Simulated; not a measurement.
The starting structures come from a database of crystals and need not be the phases stable at ambient conditions.

 Where the default PAW files enter, the runs use the earlier of the program's two default sets.

Consider the following.

```
MgTe
1.0
    4.20360     0.00000     0.00000
   -2.10180     3.64043     0.00000
    2.10180     1.21348     3.43223
Mg Te
1 1
Direct
  0.00000   0.00000   0.00000
  0.00000   0.50000   0.50000
```

Space group of this cell: Fm-3m, rock salt. The cell is taken as given; by PBEsol its mean pressure is -1.0 GPa.

All values below come from PBEsol (plane waves, PAW).

The current runs along the normal of the first two printed vectors; no spin-orbit coupling. Scaled by the factor s: the length along the current (ions clamped). Meshes 10×10×10 and 12×12 across the current in all rows.

```csv
s,mean pressure (GPa),slowest mid-gap decay constant κ (1/Å)
0.97,0.5,?
1.00,-1.0,0.073
1.03,-2.2,0.088
```

**Question.** Take the slope of the slowest mid-gap decay constant κ against ln s from the two given rows, extrapolate to s = 0.97, and say what the run there gives.

**Answer.** Slope = (0.088 − 0.073) / ln 1.03 = 0.507 1/Å. The line gives 0.073 + (0.507) × ln 0.97 = 0.058 1/Å. The run gives 0.057 1/Å, on the line to within rounding. The match is partly chance: the slowest decay lies at the centre of the zone across the current for s = 0.97 and 1.00, but at its edge, (0.5, 0), for s = 1.03, so the slope joins two different states.
